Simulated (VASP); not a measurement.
# GaN: energy against strain

GaN (zinc blende, F-43m, 11.776 Å³/atom and stress up to 0.24 GPa in the relaxed cell, cube axes along x, y and z) under a strain ε along a cube axis (axis z), the other axes held. PBE in VASP (plane waves, PAW), 600 eV, 12×12×12 Γ-centred mesh, Gaussian smearing 0.05 eV; ions are relaxed, or left where forces stay under 0.02 eV/Å, within the symmetry of each cell.

Here s stands for strain and y for E less E0.

| strain (%) | E less E0 (meV/atom) |
|---|---|
| -1.50 | 2.09 |
| -1.00 | 0.93 |
| -0.50 | 0.23 |
| 0.00 | 0.00 |
| 0.50 | 0.24 |
| 1.00 | 0.93 |
| 1.50 | 2.07 |
| 3.00 | ? |

Taking a parabola for y over the 7 complete rows: Least squares gives y = 0.004 - 0.0036·s + 0.9233·s². Residuals (row less fit): 0.003, -0.001, -0.007, -0.004, 0.007, 0.006, -0.006; standard error 0.007 (degrees of freedom: 4). Twice the quadratic coefficient over the volume, 2 × 0.9233 meV × 10⁴ × 0.1602 / 11.776 Å³, is the elastic constant C11 = 251.2 ± 0.8 GPa (± standard error of the fit, which holds the terms cut off).

Q: Predict the withheld y at s = 3.00 from the fit, and compare with the calculation.

A: y = 0.004 - 0.0036 × 3.0 + 0.9233 × 3.0² = 8.303 meV/atom. The calculation gives 8.20 meV/atom, 0.103 meV/atom below the prediction (1.3 % of the range of y in the table). The row lies outside the fitted rows, so this is an extrapolation. From the scatter of the fitted rows alone, a prediction at this place has a standard error of 0.027 meV/atom, so the miss is 3.8 times that.

A polynomial of degree 3 through the 12 other runs of the series gives 8.20 there, so most of the miss is curvature that the fit leaves out. GaN is here a metastable form; wurtzite is the usual one. Rows are the converged runs of the series near zero and its far end; series whose fitted rows scatter by over a few per cent of the range, as at a crossing or softening among them, aren't shown in this form, nor equations of state whose B0' disagrees with the runs' pressures. Most that stay on the fit to the last digits aren't either.
